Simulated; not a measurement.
Base system: Sn (space group I4_1/amd, No. 141; a = 5.887 Å, c = 3.186 Å; relaxed with 0.1 eV smearing). Axes: x, y, z lie along a, b, c of the conventional cell.

The values are results of r2SCAN/PAW, spin-orbit coupling left out, not measurements.

For the base:

```
Quantity    Value
--------  -------
Pressure  0.0 GPa
```

It is then changed as follows: compressive biaxial strain of 1.82 % in the plane normal to [001], as in epitaxy on a mismatched substrate; the out-of-plane cell vector and the atoms relax.

### Question
Predict the new pressure.

### Answer
The pressure (mean of the normal stresses, compression positive) goes from zero to 1.5 GPa.

### Question
Estimate the effect on the ratio −ε⊥/ε∥.

### Answer
The ratio −ε⊥/ε∥ is 0.72.

### Question
What happens to the energy relative to the base?

### Answer
The energy grows by 6.3 meV/atom.

A biaxial case was relaxed in a doubled cell and then solved in the primitive one. No phonon test of stability was made.
